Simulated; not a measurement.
```yaml
crystal:
  lattice:
    - [9.85643, 0.00000, 0.00000]
    - [-4.92822, 8.53592, 0.00000]
    - [0.00000, 0.00000, 27.18000]
  atoms:
    - { symbol: Se, position: [0.22293, 0.11235, 0.33012] }
    - { symbol: Se, position: [0.22196, 0.44529, 0.33040] }
    - { symbol: Se, position: [0.22333, 0.77804, 0.33040] }
    - { symbol: Se, position: [0.55537, 0.11101, 0.33058] }
    - { symbol: Se, position: [0.55565, 0.44463, 0.33058] }
    - { symbol: Se, position: [0.55471, 0.77667, 0.33040] }
    - { symbol: Se, position: [0.88765, 0.11058, 0.33012] }
    - { symbol: Se, position: [0.88899, 0.44435, 0.33058] }
    - { symbol: Se, position: [0.88942, 0.77707, 0.33012] }
    - { symbol: W, position: [0.11021, 0.22259, 0.39195] }
    - { symbol: W, position: [0.11116, 0.55620, 0.39260] }
    - { symbol: W, position: [0.11238, 0.88979, 0.39195] }
    - { symbol: W, position: [0.44470, 0.22276, 0.39251] }
    - { symbol: W, position: [0.44380, 0.55495, 0.39260] }
    - { symbol: W, position: [0.44505, 0.88884, 0.39260] }
    - { symbol: W, position: [0.77724, 0.22195, 0.39251] }
    - { symbol: W, position: [0.77805, 0.55530, 0.39251] }
    - { symbol: W, position: [0.77741, 0.88762, 0.39195] }
    - { symbol: Se, position: [0.22145, 0.11256, 0.45363] }
    - { symbol: Se, position: [0.22053, 0.44384, 0.45450] }
    - { symbol: Se, position: [0.22331, 0.77947, 0.45450] }
    - { symbol: Se, position: [0.55530, 0.11106, 0.45473] }
    - { symbol: Se, position: [0.55576, 0.44470, 0.45473] }
    - { symbol: Se, position: [0.55616, 0.77669, 0.45450] }
    - { symbol: Se, position: [0.88744, 0.10889, 0.45363] }
    - { symbol: Se, position: [0.88894, 0.44424, 0.45473] }
    - { symbol: Se, position: [0.89111, 0.77855, 0.45363] }
    - { symbol: Se, position: [0.95353, 0.19286, 0.57363] }
    - { symbol: Se, position: [0.09322, 0.61718, 0.57278] }
    - { symbol: Se, position: [0.23933, 0.04647, 0.57363] }
    - { symbol: Se, position: [0.38282, 0.47604, 0.57278] }
    - { symbol: Se, position: [0.52396, 0.90678, 0.57278] }
    - { symbol: Se, position: [0.66667, 0.33333, 0.57350] }
    - { symbol: Se, position: [0.80714, 0.76067, 0.57363] }
    - { symbol: Pt, position: [0.19120, 0.23829, 0.62117] }
    - { symbol: Pt, position: [0.33333, 0.66667, 0.62034] }
    - { symbol: Pt, position: [0.47645, 0.09510, 0.62184] }
    - { symbol: Pt, position: [0.61865, 0.52355, 0.62184] }
    - { symbol: Pt, position: [0.76171, 0.95291, 0.62117] }
    - { symbol: Pt, position: [0.90490, 0.38135, 0.62184] }
    - { symbol: Pt, position: [0.04709, 0.80880, 0.62117] }
    - { symbol: Se, position: [0.00000, 0.00000, 0.66949] }
    - { symbol: Se, position: [0.14456, 0.42968, 0.66940] }
    - { symbol: Se, position: [0.28512, 0.85544, 0.66940] }
    - { symbol: Se, position: [0.42815, 0.28528, 0.67023] }
    - { symbol: Se, position: [0.57032, 0.71488, 0.66940] }
    - { symbol: Se, position: [0.71472, 0.14286, 0.67023] }
    - { symbol: Se, position: [0.85714, 0.57185, 0.67023] }
```

All values below come from PBE+D3(BJ) (plane waves to 420 eV, PAW). Spin–orbit coupling is left out; with elements this heavy it can move edges by tenths of an eV. Its k-point mesh 3×3×1, Fermi–Dirac width 0.01 eV. A dipole correction is on.

Task: Name the layers and their stacking, and give its binding, gap and band alignment.

Result: PtSe2 (√7×√7) on WSe2 (3×3), twisted by 160.9° (WSe2 trigonal-prismatic (1H); PtSe2 octahedral (1T); layers strained to one cell).
```
Item                                                                                                               Value
---------------------------------------------------------------------------------------------------  -------------------
step of the vacuum level across the stack (top less bottom)                                                     +0.14 eV
in-plane strain of PtSe2 against the same sheet relaxed alone                                                     +0.5 %
interaction energy of the frozen layers                                                                     -26.2 meV/Å²
interaction energy without the D3 term at this geometry                                                      +5.5 meV/Å²
PBE gap over the mesh and listed points off it                                                                   0.96 eV
valence and conduction edges under the vacuum level of the lower face                                   5.06 and 4.10 eV
valence and conduction offsets, upper less lower, from the shift of the potential inside the sheets   -0.51 and -0.71 eV
pair of offsets from the separate layers' vacuum levels                                               -0.64 and -0.84 eV
alignment                                                                                            type II (staggered)
```
